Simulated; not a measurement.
Start of a relaxation of (InP)2/(MgS)2 wurtzite (10-10) superlattice on InP (InP and MgS held in this type, which need not be the stable form):

```
CELL_PARAMETERS angstrom
      4.20770     0.00000     0.00000
      0.00000     6.90156     0.00000
      0.00000     0.00000    14.02243
ATOMIC_POSITIONS crystal
  In 0.00000 0.00000 0.00000
  P  0.00000 0.37600 0.00000
  In 0.50000 0.50000 0.08659
  P  0.50000 0.87600 0.08659
  In 0.50000 0.00000 0.25978
  P  0.50000 0.37600 0.25978
  In 0.00000 0.50000 0.34638
  P  0.00000 0.87600 0.34638
  Mg 0.00000 0.00000 0.51304
  S  0.00000 0.37600 0.51304
  Mg 0.50000 0.50000 0.59312
  S  0.50000 0.87600 0.59312
  Mg 0.50000 0.00000 0.75326
  S  0.50000 0.37600 0.75326
  Mg 0.00000 0.50000 0.83333
  S  0.00000 0.87600 0.83333
```

Computed with PBE (plane waves to 420 eV, PAW). Scalar-relativistic, without spin–orbit coupling. Its k-point mesh 6×4×2, Fermi–Dirac width 0.01 eV.

Held fixed: cell quantities a, b, angles; free forces relaxed under 0.02 eV/Å.

### Question
What does it relax into, and how much energy is released?

### Answer
The energy falls by 0.170 eV, and the end has space group Pmc2_1, which the start had and the run cannot lower.

```
CELL_PARAMETERS angstrom
      4.20770     0.00000     0.00000
      0.00000     6.90156     0.00000
      0.00000     0.00000    14.06204
ATOMIC_POSITIONS crystal
  In 0.00000 0.00381 0.00626
  P  0.00000 0.37383 0.99864
  In 0.50000 0.48567 0.08756
  P  0.50000 0.86327 0.08482
  In 0.50000 0.98567 0.25881
  P  0.50000 0.36327 0.26155
  In 0.00000 0.50381 0.34011
  P  0.00000 0.87383 0.34774
  Mg 0.00000 0.00691 0.51599
  S  0.00000 0.37844 0.51604
  Mg 0.50000 0.51235 0.59039
  S  0.50000 0.87972 0.59246
  Mg 0.50000 0.01235 0.75599
  S  0.50000 0.37972 0.75392
  Mg 0.00000 0.50691 0.83038
  S  0.00000 0.87844 0.83033
```
